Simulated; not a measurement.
CdF2: response to strain

Take CdF$_{2}$ in the fluorite structure (space group Fm-3m, No. 225; a = 5.481 Å) as the base.

Strains are applied to the cell and any free atomic positions relax.

Calculations: DFT with PBE, PAW potentials and a 420 eV plane-wave cutoff, no SOC.

Notes on the quantities. energy relative to the base: free energy F.

```csv
change,band gap,energy relative to the base,smallest direct gap,pressure
base,2.92 eV,0 meV/atom,3.47 eV,0.00 GPa
isotropic strain −3.00 %,3.24 eV,+36 meV/atom,3.69 eV,10.63 GPa
isotropic strain −2.50 %,[?],[?],[?],[?]
isotropic strain −2.00 %,3.13 eV,+16 meV/atom,3.62 eV,6.55 GPa
isotropic strain −1.50 %,3.08 eV,+8.6 meV/atom,3.58 eV,4.72 GPa
isotropic strain −1.00 %,3.02 eV,+3.8 meV/atom,3.55 eV,3.03 GPa
isotropic strain +0.50 %,2.86 eV,+0.9 meV/atom,3.44 eV,-1.35 GPa
isotropic strain +1.50 %,2.76 eV,+7.7 meV/atom,3.36 eV,-3.75 GPa
isotropic strain +2.50 %,2.65 eV,+21 meV/atom,3.27 eV,-5.80 GPa
isotropic strain +3.00 %,2.60 eV,+29 meV/atom,3.23 eV,-6.70 GPa
```

Q: Complete the table.

A: 
- isotropic strain −2.50 %, band gap: 3.19 eV
- isotropic strain −2.50 %, energy relative to the base: +25 meV/atom
- isotropic strain −2.50 %, smallest direct gap: 3.65 eV
- isotropic strain −2.50 %, pressure: 8.51 GPa

Whether these cells are dynamically stable was not tested.
